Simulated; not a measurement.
Consider ZrO2 (space group P4_2/nmc, No. 137; a = 3.5845 Å, c = 5.1787 Å). Axes: x, y, z lie along a, b, c of the conventional cell.

Now apply this change: a pure shear with ε_xz = ε_zx = -0.0076; the atoms relax in the strained cell.

Levels (PAW, earlier PAW set): PBEsol (420 eV, no spin-orbit coupling); r2SCAN (500 eV, scalar-relativistic without spin-orbit coupling).

The geometry is relaxed with PBEsol.

- PBEsol smallest direct gap = 4.13 eV
- PBEsol band gap = 4.01 eV
- PBEsol gap character = indirect, k = (0.222, 0.222, 0) in the run's primitive reciprocal basis → Γ

With r2SCAN at the same geometry, the smallest direct gap goes up by 0.607 eV to 4.73 eV; the band gap grows by 0.61 eV (4.01 eV → 4.62 eV); the gap character stays indirect, k = (0.222, 0.222, 0) in the run's primitive reciprocal basis → Γ.

Single points use the geometry relaxed with PBEsol. Whether these cells are dynamically stable was not tested. This is not the structure that ZrO2 has at room temperature and ambient pressure. Labels are those of the standard path for the cell's own space group.
